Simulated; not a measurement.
Base system: ZnCu2SnS4 (space group I-4, No. 82; a = 5.374 Å, c = 10.754 Å).

The change: a hydrostatic pressure of 3 GPa.

Levels (PAW, earlier PAW set): PBEsol (420 eV, no spin-orbit coupling); r2SCAN (500 eV, no spin-orbit coupling); HSE06 (420 eV, no SOC).

One geometry, relaxed with PBEsol, under each level:

```csv
level,band gap,lowest conduction level above the VBM at special points,pressure
PBEsol,0.20 eV,Γ 0.20 eV; X 0.56 eV; G 0.82 eV; R 0.82 eV,3.00 GPa
r2SCAN,0.56 eV,Γ 0.56 eV; X 0.84 eV; G 1.09 eV; R 1.09 eV,4.72 GPa
HSE06,…,…,–
```

Give the withheld HSE06 results.


- HSE06, band gap: 1.35 eV
- HSE06, lowest conduction level above the VBM at special points: Γ 1.35 eV; X 1.67 eV; G 1.93 eV

Single points use the geometry relaxed with PBEsol. Their cutoffs differ, which shifts pressures a little. Load acts through the strain it causes; cell and atoms are relaxed under it. Whether these cells are dynamically stable was not tested. All final runs are without spin polarisation. A zero or small gap of ZnCu2SnS4 can be the functional's error rather than a property of the material.
